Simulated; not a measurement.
**ZnSiP2 under a change: Ga on a P site, symmetric start**

Take an 8-atom supercell of ZnSiP$_{2}$ in the chalcopyrite structure (space group I-42d, No. 122; a = 5.4185 Å, c = 10.5390 Å) at its relaxed geometry as the base.

Now apply this change: one P atom is replaced by Ga, atoms relaxed at fixed cell.

Level of theory: plane-wave PAW DFT at the PBE level (unnamed code 420 eV), no spin-orbit coupling, earlier PAW set. Settings: 6×6×6 k-points, 0.01 eV Fermi–Dirac smearing.

The energy gained by relaxation amounts to 0.22 eV. The distance from the defect site to its two Si neighbours rises by 0.09 Å to 2.36 Å, and that to its two Zn neighbours from 2.38 Å to 2.49 Å.

Final structure:

```xyz
8
Lattice="-2.7093 2.7093 5.2695 2.7093 -2.7093 5.2695 5.4185 0.0000 0.0000" Properties=species:S:1:pos:R:3 pbc="T T T"
Zn     2.7789    -0.1105     7.8501
Zn    -0.0696    -0.1105     0.0542
Si     2.7058     0.0680     2.5961
Si     0.0035     0.0680     5.3082
Ga     4.0639    -1.3096     3.9521
P      1.3546     1.2839     3.9521
P      6.7059    -1.2993     6.5524
P     -1.2874     1.4099     6.6214
```

The cell is small, so the values are those of an ordered compound at a high defect concentration; dilute-limit values will differ. The mesh was chosen for an insulator and is coarse for the gapless case. The defect started on the symmetric site and kept its symmetry, so it may sit on a saddle. Starting moments died away, wholly or in part, for Ga on a P site; another magnetic solution may exist. The defect cell is spin-polarised and ends with 0.0 μB.
